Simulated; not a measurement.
Reference: AlAs (F-43m), r2SCAN with spin-orbit coupling, rigid bands (plane waves, PAW); geometry: cell and atoms relaxed with r2SCAN.

```
CELL_PARAMETERS angstrom
      0.00000     2.83821     2.83821
      2.83821     0.00000     2.83821
      2.83821     2.83821     0.00000
ATOMIC_POSITIONS crystal
  Al 0.00000 0.00000 0.00000
  As 0.75000 0.75000 0.75000
```

| Quantity | Result |
|---|---|
| band gap | 1.72 eV |
| electron conductivity mass | 0.33 mₑ |
| hole conductivity mass | 0.59 mₑ |
| Seebeck coefficient, n-type 1e19 cm⁻³ | -264 μV/K |

Problem. Replace As by Sb on the same sites and relax. What happens?

Solution. AlSb (F-43m): volume per atom 22.9 to 29.5 Å³; band gap falls (1.72 eV to 1.30 eV); electron conductivity mass rises (0.33 mₑ to 0.35 mₑ); hole conductivity mass falls (0.59 mₑ to 0.39 mₑ); Seebeck coefficient, n-type 1e19 cm⁻³ rises in size (-264 μV/K to -327 μV/K).

Problem. Swap As for P, keeping the structure type. How do these values move?

Solution. AlP (F-43m): volume per atom 22.9 to 20.6 Å³; band gap rises (1.72 eV to 1.91 eV); electron conductivity mass stays about the same (0.33 mₑ to 0.34 mₑ); hole conductivity mass rises (0.59 mₑ to 0.69 mₑ); Seebeck coefficient, n-type 1e19 cm⁻³ stays about the same (-264 μV/K to -264 μV/K).

Moves up to 5 % count as about the same. Masses are for dilute carriers at 300 K, harmonic means over directions unless an axis is named. Seebeck coefficients are for the stated density at 300 K, with one relaxation time for all states and whether or not that doping can be reached.
